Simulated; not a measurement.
How far to go with zone-centre phonons against the mesh: NbN (P-6m2, 2 atoms in the cell)

```yaml
crystal:
  lattice:
    - [2.96313, 0.00000, 0.00000]
    - [-1.48157, 2.56615, 0.00000]
    - [0.00000, 0.00000, 2.89097]
  atoms:
    - { symbol: Nb, position: [0.66667, 0.33333, 0.50000] }
    - { symbol: N, position: [0.33333, 0.66667, 0.00000] }
```

Method of the run: LDA (PW92), default PAW files made with PBE (plane waves).

Base settings: basis.ecutwfc = 420 eV; kpoints.mp_grid.grid = 13 13 11; hamiltonian.xc = lda; hamiltonian.pseudopotentials = {kind: paw} (the program's default PAW files); scf.occupations.method = gaussian; scf.occupations.width = 0.1 eV.

In this ladder: phonons.method = dfpt.

Frequencies are those of the unrelaxed cell, without the LO-TO term of polar crystals.

Only quantities that move along the ladder and can be compared are tabulated.

Core times come from one kind of shared machine, to one figure; runs under 30 s give none.

The starting cell comes from a database of computed structures (which also holds hypothetical and non-ambient phases and stackings), without a prior relaxation at this level. Its lattice was rescaled by up to half a per cent. Spin polarisation is off. In the base run, with a pressure of about -15 GPa the cell is away from its equilibrium volume at this level.

| kpoints.mp_grid.grid | highest zone-centre frequency (cm⁻¹) | core time / last (rough) |
|---|---|---|
| 4 4 3 | 473.6 | – |
| 4 4 4 | 486.7 | – |
| 5 5 5 | 506.1 | – |
| 6 6 6 | 493.7 | – |
| 8 8 7 | 494.8 | – |
| 10 10 9 | 497.1 | – |
| 12 12 11 | 497.3 | – |
| 15 15 13 | 496.9 | 0.09 |
| 19 19 17 | 496.3 | 0.2 |
| 23 23 21 | 496.1 | 0.3 |
| 29 29 26 | 496.1 | 1 |

Coarsest kpoints.mp_grid.grid that holds the highest zone-centre frequency within 2 cm⁻¹ of the last step, with all finer ones: 8 8 7; the step before is off by 2.4 cm⁻¹.

Keys are those of the program.
